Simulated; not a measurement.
Cubic perovskite RbZnF3, treated with r²SCAN (plane waves, PAW).

Settings: plane-wave cutoff 500 eV, 10×10×10 k mesh, Fermi–Dirac smearing 0.05 eV, scalar-relativistic PAW data made under PBE.

Cell (relaxed at this level):

Space group Pm-3m (No. 221); a = 4.107 Å, b = 4.107 Å, c = 4.107 Å, α = 90.00°, β = 90.00°, γ = 90.00°

```
atom  site  symmetry       x       y       z
----  ----  --------  ------  ------  ------
Rb      1a      m-3m  0.0000  0.0000  0.0000
Zn      1b      m-3m  0.5000  0.5000  0.5000
F       3c    4/mm.m  0.0000  0.5000  0.5000
```

**Question.** Predict the band gap.

**Answer.** 
* **band gap**: 4.66 eV (on the SCF k mesh)

Spin–orbit coupling is not included.

Static lattice: no zero-point or thermal effects.

The result took very roughly 26 core-seconds.

The program is a first-principles code.
